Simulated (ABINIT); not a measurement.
## Worked example: self-consistent single point of Ti8C5 (R-3m, 13 atoms in the cell) in ABINIT

Method: PBEsol, norm-conserving pseudopotentials (PseudoDojo nc-sr-04 PBEsol standard) (plane waves; ABINIT).

Input:

```
# Ti8C5, PseudoDojo nc-sr-04 PBEsol standard
pp_dirpath "./"
pseudos "Ti.upf, C.upf"
acell 6.0817448488 6.0817448488 6.0817448488 Angstrom
rprim
         0.5038356675    0.2908896947    0.8133466700
        -0.5038356675    0.2908896947    0.8133466700
        -0.0000000000   -0.5817792801    0.8133467091
natom 13
ntypat 2
znucl 22 6
typat 1 1 1 1 1 1 1 1 2 2 2 2 2
xcart
        -1.5734360455    0.9084240039    6.2453375909
         1.5734360455   -0.9084233398    8.5943634091
        -0.0000000000   -1.8168471693    6.2453377128
        -0.0000000000    1.8168478334    8.5943632872
         1.5734360455    0.9084240039    6.2453375909
        -1.5734360455   -0.9084233398    8.5943634091
        -0.0000000000    0.0000001624    3.6295385897
        -0.0000000000    0.0000005017   11.2101624103
        -0.0000000000   -1.7691165701    2.4732835792
         1.5320999878    0.8845584511    2.4732834604
        -1.5320999878    0.8845584511    2.4732834604
        -0.0000000000    0.0000003321    7.4198505000
         0.0000000000    0.0000000000    0.0000000000
      Angstrom
ecut 1143 eV
occopt 3
tsmear 0.00367493
nband 72
kptopt 1
ngkpt 4 4 4
nshiftk 1
shiftk 0 0 0
nstep 80
tolvrs 1.0e-12
prtwf 0
prtden 0
enunit 2
```

The program printed (abridged):

```
 Symmetries : space group R-3 m (#166); Bravais hR (rhombohedral)

 -outvars: echo values of preprocessed input variables --------
            acell      1.1492832174E+01  1.1492832174E+01  1.1492832174E+01 Bohr
             ecut      4.20044789E+01 Hartree
           enunit           2
              ixc     -116133
         kptrlatt        4    0    0      0    4    0      0    0    4
          kptrlen      4.59713287E+01
            natom          13
            nband          72
            ngfft          72      72      72
             nkpt          13
            nstep          80
             nsym          12
           ntypat           2
           occopt           3
            rprim      5.0383566750E-01  2.9088969470E-01  8.1334667000E-01
                      -5.0383566750E-01  2.9088969470E-01  8.1334667000E-01
                      -0.0000000000E+00 -5.8177928010E-01  8.1334670910E-01
          spgroup         166
           tolvrs      1.00000000E-12
           tsmear      3.67493000E-03 Hartree
            typat      1  1  1  1  1  1  1  1  2  2  2  2  2
             xred      2.4968999999E-01  7.6318000001E-01  2.4969000001E-01
                       7.5031000001E-01  2.3681999999E-01  7.5031000003E-01
                       2.4968999999E-01  2.4968999999E-01  7.6318000003E-01
                       7.5031000001E-01  7.5031000001E-01  2.3682000001E-01
                       7.6318000001E-01  2.4968999999E-01  2.4969000001E-01
                       2.3681999999E-01  7.5031000001E-01  7.5031000003E-01
                       2.4458299999E-01  2.4458299999E-01  2.4458300001E-01
                       7.5541700001E-01  7.5541700001E-01  7.5541700003E-01
                      -2.5513387699E-12 -2.5513387699E-12  5.0000000002E-01
                       5.0000000000E-01 -2.5513387699E-12  2.2635967175E-11
                      -2.5513387699E-12  5.0000000000E-01  2.2635967175E-11
                       5.0000000000E-01  5.0000000000E-01  5.0000000002E-01
                      -2.5513387699E-12 -2.5513387699E-12  2.2635967175E-11
            znucl       22.00000    6.00000

== DATASET  1 ==================================================================

 Real(R)+Recip(G) space primitive vectors, cartesian coordinates (Bohr,Bohr^-1):
 R(1)=  5.7904988  3.3431464  9.3476568  G(1)=  0.0863483  0.0498532  0.0356596
 R(2)= -5.7904988  3.3431464  9.3476568  G(2)= -0.0863483  0.0498532  0.0356596
 R(3)=  0.0000000 -6.6862916  9.3476572  G(3)=  0.0000000 -0.0997065  0.0356596
 Unit cell volume ucvol=  1.0857387E+03 bohr^3
 Angles (23,13,12)=  6.05081837E+01  6.05081837E+01  6.05081837E+01 degrees

 getcut: wavevector=  0.0000  0.0000  0.0000  ngfft=  72  72  72
         ecut(hartree)=     42.004   => boxcut(ratio)=   2.14743

12 -116133 2 -1 1586                          pspcod,pspxc,lmax,lloc,mmax
     nproj     2     2     2

12 -116133 1 -1 1248                          pspcod,pspxc,lmax,lloc,mmax
     nproj     2     2     0

   1.62282926E+04                                ecore*ucvol(ha*bohr**3)

_setup2: Arith. and geom. avg. npw (full set) are   14117.453   14117.442
--- !BeginCycle
solver: {iscf: 7, nstep: 80, nline: 4, wfoptalg: 0, }
tolerances: {tolvrs: 1.00E-12, }
...

     iter   Etot(hartree)      deltaE(h)  residm     vres2
 ETOT  1  -502.06764371048    -5.021E+02 1.255E-01 2.188E+04
 ETOT  2  -498.42549215654     3.642E+00 1.077E-01 4.717E+04
 ETOT  3  -504.59835648214    -6.173E+00 1.791E-02 2.151E+03
 ETOT  4  -504.81033969714    -2.120E-01 1.038E-02 6.964E+01
 ETOT  5  -504.81634825398    -6.009E-03 4.797E-03 7.703E+01
 ETOT  6  -504.82139586223    -5.048E-03 2.585E-03 1.134E+01
   [... 22 lines left out ...]
 ETOT 29  -504.82271791117    -1.472E-11 6.153E-04 9.774E-12
 ETOT 30  -504.82271791117    -3.979E-12 5.250E-04 6.023E-12
 ETOT 31  -504.82271791116     4.150E-12 5.839E-04 1.422E-12
 ETOT 32  -504.82271791118    -1.609E-11 4.778E-04 2.219E-12
 ETOT 33  -504.82271791116     2.217E-11 5.151E-04 9.370E-13
 At SCF step   33       vres2   =  9.37E-13 < tolvrs=  1.00E-12 =>converged.

 Cartesian components of stress tensor (hartree/bohr^3)
  sigma(1 1)=  1.70830082E-04  sigma(3 2)= -8.84322129E-13
  sigma(2 2)=  1.70830082E-04  sigma(3 1)=  0.00000000E+00
  sigma(3 3)=  1.47755542E-04  sigma(2 1)=  0.00000000E+00

 ----iterations are completed or convergence reached----

 reduced coordinates (array xred) for   13 atoms
       0.249689999989      0.763180000009      0.249690000014
       0.750310000006      0.236819999986      0.750310000031
       0.249689999989      0.249689999989      0.763180000034
       0.750310000006      0.750310000006      0.236820000012
       0.763180000009      0.249689999989      0.249690000014
       0.236819999986      0.750310000006      0.750310000031
       0.244582999990      0.244582999990      0.244583000015
       0.755417000005      0.755417000005      0.755417000030
      -0.000000000003     -0.000000000003      0.500000000023
       0.499999999997     -0.000000000003      0.000000000023
      -0.000000000003      0.499999999997      0.000000000023
       0.499999999997      0.499999999997      0.500000000023
      -0.000000000003     -0.000000000003      0.000000000023
 cartesian forces (eV/Angstrom) at end:
    1     -0.08279626381103     0.04780245425213     0.20208168541013
    2      0.08279626381103    -0.04780245425213    -0.20208168541013
    3      0.00000000000000    -0.09560488134140     0.20208169183397
    4     -0.00000000000000     0.09560488134140    -0.20208169183397
    5      0.08279626381103     0.04780245425213     0.20208168541013
    6     -0.08279626381103    -0.04780245425213    -0.20208168541013
    7     -0.00000000000000    -0.00000000894498    -0.19964219760701
    8     -0.00000000000000     0.00000000894498     0.19964219760701
    9     -0.00000000000000    -0.00000000000000     0.00000000000000
   10     -0.00000000000000    -0.00000000000000     0.00000000000000
   11     -0.00000000000000    -0.00000000000000     0.00000000000000
   12     -0.00000000000000    -0.00000000000000     0.00000000000000
   [... lines left out ...]
 Fermi (or HOMO) energy (hartree) =   0.35997   Average Vxc (hartree)=  -0.45000
 Fermi (or HOMO) energy (eV) =   9.79532   Average Vxc (eV)= -12.24524
   [... lines left out ...]
  -1.79699   -0.12584    0.02730    0.02730    1.01333    4.46755    4.54056    4.54056
   4.89642    6.65635    6.65635    6.96554    7.19336    7.19336    7.36168    7.36168
   7.40485    8.14727    8.21822    8.25390    8.25390    8.47094    8.86275    8.86275
   9.14725    9.14725   10.49482   10.49482   10.67263   11.75450   11.75450   11.89810
  12.21166   12.21168   12.69841   12.71183   12.74165   12.79783   12.80165   12.82088
 prteigrs : prtvol=0 or 1, do not print more k-points.

--- !EnergyTerms
comment             : Components of total free energy in Hartree
kinetic             :  2.06546647893753E+02
hartree             :  1.04551860820906E+02
xc                  : -7.97902313623572E+01
Ewald energy        : -3.68241580138334E+02
psp_core            :  1.49467748988767E+01
local_psp           : -3.86204121839329E+02
non_local_psp       :  3.37524013444319E+00
internal            : -5.04815409592041E+02
'-kT*entropy'       : -7.30831911831126E-03
total_energy        : -5.04822717911159E+02
total_energy_eV     : -1.37369247583290E+04
band_energy         : -5.64710774273808E+01
...

-Cartesian components of stress tensor (GPa)         [Pressure= -4.7997E+00 GPa]
- sigma(1 1)=  5.02599370E+00  sigma(3 2)= -2.60176509E-08
- sigma(2 2)=  5.02599367E+00  sigma(3 1)=  0.00000000E+00
- sigma(3 3)=  4.34711738E+00  sigma(2 1)=  0.00000000E+00

 Calculation completed.
```

The run converged in 33 iterations.

The starting cell comes from a database of computed structures (which also holds hypothetical and non-ambient phases and stackings), without a prior relaxation at this level. Spin polarisation is off. With a pressure of about -5 GPa the cell is away from its equilibrium volume at this level.

Cost on one core of a shared machine: roughly 50 min.
